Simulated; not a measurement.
Worked example: self-consistent single point of CaGaSiH (P3m1, 4 atoms in the cell) in the unnamed code.

Method: LDA (PW92), PAW files made with PBE (plane waves; the unnamed code).

```xyz
4
Lattice="4.0911 0.0000 0.0000 -2.0455 3.5430 0.0000 0.0000 0.0000 4.7628" Properties=species:S:1:pos:R:3 pbc="T T T"
Ca     0.0000     0.0000     0.0000
Ga     2.0456     1.1810     2.6519
Si     0.0000     2.3620     2.0656
H      2.0456     1.1810     4.4056
```

Reference input (self-consistent single point, DFT, PBEsol, plane waves, PAW files made with PBE): kpoints.mp_grid.grid = 6 6 5; hamiltonian.xc = pbesol; hamiltonian.pseudopotentials = {kind: paw} (the program's default PAW files); scf.occupations.method = fermi_dirac; scf.occupations.width = 0.02 eV. This run's input differs from it in these lines:

Unnamed-code input:
```diff
@@ -14,3 +14,3 @@
 hamiltonian:
-  xc: pbesol
+  xc: lda
   pseudopotentials: { paw: { folder: ./paw }, kind: paw }
```

Output, abridged:

```
SCF iter   1: F=—  HF=-6106.301206 eV  |F-HF|=—  |Δ(HF+E_count)|=         —  Δρ=4.77e-2  dr2=2.01e0  ethr=3.10e-3  ⟨swp⟩=7.6  Hψ=2928  notcnv=0
all-band conjugate gradients solve this SCF's bands
preconditioner: auto → Resta (q_TF=auto, 2.347 Å⁻¹)
SCF iter   2: F=—  HF=-6105.695416 eV  |F-HF|=—  |Δ(HF+E_count)|=   6.06e-1  Δρ=2.19e-2  dr2=3.06e-1  ethr=3.10e-3  ⟨swp⟩=2.7  Hψ=1113  notcnv=0
   [... lines left out ...]
SCF iter   5: F=—  HF=-6105.604682 eV  |F-HF|=—  |Δ(HF+E_count)|=   7.22e-4  Δρ=7.04e-4  dr2=3.12e-4  ethr=2.01e-5  ⟨swp⟩=2.1  Hψ=809  notcnv=0
SCF iter   6: F=—  HF=-6105.604594 eV  |F-HF|=—  |Δ(HF+E_count)|=   8.75e-5  Δρ=1.42e-4  dr2=1.28e-5  ethr=1.11e-6  ⟨swp⟩=2.0  Hψ=742  notcnv=0
SCF iter   7: F=—  HF=-6105.604604 eV  |F-HF|=—  |Δ(HF+E_count)|=   1.02e-5  Δρ=4.82e-5  dr2=1.60e-6  ethr=4.58e-8  ⟨swp⟩=2.0  Hψ=748  notcnv=0
SCF iter   8: F=-6105.604604 eV  HF=-6105.604604 eV  |F-HF|=8.78e-10  |Δ(HF+E_count)|=   9.35e-8  Δρ=6.06e-6  dr2=2.54e-8  ethr=3.57e-10  ⟨swp⟩=3.2  Hψ=2296  notcnv=0
SCF 1 converged in 8 iterations: F = -6105.604604 eV  dr2 = 2.54e-8
Free energy (F): -6105.604604 eV
Internal energy: -6105.604603 eV  (E = F + TS)
E sigma→0 (E₀):  -6105.604604 eV
Entropy (-TS):   -0.000001 eV (-0.000 meV/atom)
Fermi energy:    7.772906 eV
--- Forces (eV/Å), atoms counted from 1 ---
  atom   1  Ca     0.00000000    -0.00000000    -0.03665042
  atom   2  Ga     0.00000000     0.00000000     0.02308453
  atom   3  Si     0.00000000     0.00000000     0.03860112
  atom   4  H     -0.00000000     0.00000000    -0.02505942
--- Stress (GPa, compression-positive) ---
       -4.645196       0.000000       0.000000
        0.000000      -4.645196      -0.000000
       -0.000000      -0.000000      -4.133462
  P = ⅓ Tr σ = -4.4746 GPa (-44.746 kbar)
  The stress holds the Pulay correction. Without it, at fixed plane waves, as pw.x and ABINIT print it: P = -4.5023 GPa
```

The run converged in 8 iterations. Against the reference run the pressure goes from -2.32 to -4.47 GPa, the largest force goes from 0.033 to 0.039 eV/Å and the gap on the mesh goes from 0.388 to 0.359 eV.

The starting cell comes from a database of computed structures (which also holds hypothetical and non-ambient phases and stackings), without a prior relaxation at this level. With a pressure of about -4 GPa the cell is away from its equilibrium volume at this level. The unnamed code's pressure includes its estimate of the finite-basis (Pulay) stress.
